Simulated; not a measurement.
We consider MgSe (F-43m, No. 216, 2 atoms in the cell; start mp-13031; a measured phase of this formula has another space group), described by r²SCAN (PAW).

Numerical settings: plane-wave cutoff 500 eV, 12×12×12 k mesh, Fermi–Dirac smearing 0.05 eV, scalar-relativistic PAW data made under PBE.

Cell (relaxed at this level):

Space group F-43m (No. 216); a = 5.947 Å, b = 5.947 Å, c = 5.947 Å, α = 90.00°, β = 90.00°, γ = 90.00°

| atom | site | symmetry | x | y | z |
|---|---|---|---|---|---|
| Mg | 4a | -43m | 0.0000 | 0.0000 | 0.0000 |
| Se | 4d | -43m | 0.7500 | 0.7500 | 0.7500 |
(The calculation used a cell of 2 atoms; values per cell refer to that cell.)

Predict the band gap.


band gap: 3.34 eV (on the SCF k mesh)

Note: the relaxation could not lower the start's symmetry, so the cell can be a saddle point above a distorted one.

Spin–orbit coupling is not included.

Static lattice: no zero-point or thermal effects.

A start named mp-… is a Materials Project structure, which need not be a measured phase.
